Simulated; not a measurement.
By hand: formation energy of Mg2IrH5 (I4mm) from the elements

This concerns the formation energy of Mg2IrH5 (I4mm) from the elements. Reaction: 2 Mg (hcp) + Ir (fcc) + 5/2 H2 (gas) → Mg2IrH5 (I4mm). A negative value means that the right-hand side lies lower. The value is per atom of the solid.

Mg2IrH5 (I4mm), 8 atoms in the cell; this is a structure built by hand that this text hasn't matched to a measured one; spin state with PBE: run without spin. Conventional cell: a = 4.585 Å, b = 4.585 Å, c = 7.027 Å, α = 90.00°, β = 90.00°, γ = 90.00°.

Method: PAW, neutral cells at 0 K with nuclei at rest, on structures from PBE. The program runs with its PAW set soft_1. Other levels take these structures. The lattices are those relaxed with PBE, so at other levels the solids can be strained, which adds to the spread. A dispersion term (D3(BJ), or D4 for r2SCAN) was computed beside these levels and is taken off wherever the name lacks it. Space groups of crystals are read within 0.01 Å. Spin-orbit coupling is left out.

Total energies of the cells in eV, at zero smearing width. They compare only within one column; the weights balance every element.

```
cell            atoms  weight           PBE          RPBE
--------------  -----  ------  ------------  ------------
Mg2IrH5 (I4mm)      8      +1  -15866.62361  -15886.01098
Mg (hcp)            2      −1   -3847.60560   -3853.23953
Ir (fcc)            1      −1  -11936.83439  -11950.33241
H2 (gas)            2    −5/2     -31.74397     -32.07063
```

PBE: (-15866.62361) − (-3847.60560) − (-11936.83439) − 5/2 × (-31.74397) = -2.824 eV; dividing by 8 atoms gives -0.35 eV/atom.

RPBE: (-15886.01098) − (-3853.23953) − (-11950.33241) − 5/2 × (-32.07063) = -2.262 eV; dividing by 8 atoms gives -0.28 eV/atom.

What follows from the PBE value: A formula unit of Mg2IrH5 has 8 atoms, so it forms with -0.3530 × 8 = -2.824 eV, or -272.5 kJ/mol at 96.485 kJ/mol per eV.
